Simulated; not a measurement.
System: MoP (model structure, started from the WC type, P-6m2, No. 187, 2 atoms in the cell). Method: r²SCAN (PAW).

Run with plane-wave cutoff 560 eV, 18×18×18 k mesh, Fermi–Dirac smearing 0.05 eV, no spin polarisation, scalar-relativistic PAW data made under PBE.

Cell (relaxed at this level):

```yaml
crystal:
  lattice:
    - [3.23509, 0.00000, 0.00000]
    - [-1.61754, 2.80167, 0.00000]
    - [0.00000, 0.00000, 3.18193]
  atoms:
    - { symbol: Mo, position: [0.00000, 0.00000, 0.00000] }
    - { symbol: P, position: [0.66667, 0.33333, 0.50000] }
```

Predict the bulk modulus.


- bulk modulus = 226 GPa

The run finds no gap.

Note: the bulk modulus is −V dP/dV from two relaxed cells at ±2 % in volume; the relaxation could raise the start's symmetry but not lower it, so the cell can be a saddle point.

Static lattice: no zero-point or thermal effects.

A model structure was made by putting elements into a prototype or built by hand; it is no filed structure, need not be a known phase, and can be a saddle point held by its symmetry.
